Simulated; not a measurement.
wurtzite CdSe, (0001) cell, strained to CdS -1.0% (held in plane at the lattice of CdS strained by -1 %): strain -5.21 and -5.21 % in plane, +4.43 % along the normal after relaxing.

```
CELL_PARAMETERS angstrom
      4.15433     0.00000     0.00000
     -2.07716     3.59775     0.00000
      0.00000     0.00000     7.47175
ATOMIC_POSITIONS crystal
  Cd 0.33333 0.66667 0.01034
  Se 0.33333 0.66667 0.36566
  Cd 0.66667 0.33333 0.51034
  Se 0.66667 0.33333 0.86566
```

Values marked by level come from PBE (plane waves to 420 eV, PAW); r2SCAN (plane waves to 500 eV, PAW); PBE with spin-orbit coupling (plane waves to 420 eV, PAW); HSE06 (plane waves to 420 eV, PAW); HSE06 with spin-orbit coupling (plane waves to 420 eV, PAW). Geometries and values that name no level are of the first. Values not marked SOC have no spin–orbit coupling; PBE gaps are too small against experiment. Its k-point mesh 9×9×4, Fermi–Dirac width 0.01 eV. HSE06 ran on meshes of its own (6×6×3); its edges and gaps are taken over the mesh and over extra points off it, mostly where PBE has its edges.

All levels ran on one geometry.

| level | mesh | gap (eV) | valence edge over the mean potential (eV) | conduction edge (eV) |
|---|---|---|---|---|
| PBE | 9×9×4 | 0.36 | 0.98 | 1.35 |
| r2SCAN | 9×9×4 | 0.83 | 0.69 | 1.53 |
| HSE06 | 6×6×3 | … | … | … |
| PBE+SOC | 9×9×4 | 0.24 | 1.11 | 1.35 |
| HSE06+SOC | 6×6×3 | … | … | … |

**Question.** Complete the blanks.

**Answer.** 
- HSE06, gap (eV): 1.27
- HSE06, valence edge over the mean potential (eV): 0.41
- HSE06, conduction edge (eV): 1.69
- HSE06+SOC, gap (eV): 1.13
- HSE06+SOC, valence edge over the mean potential (eV): 0.56
- HSE06+SOC, conduction edge (eV): 1.69
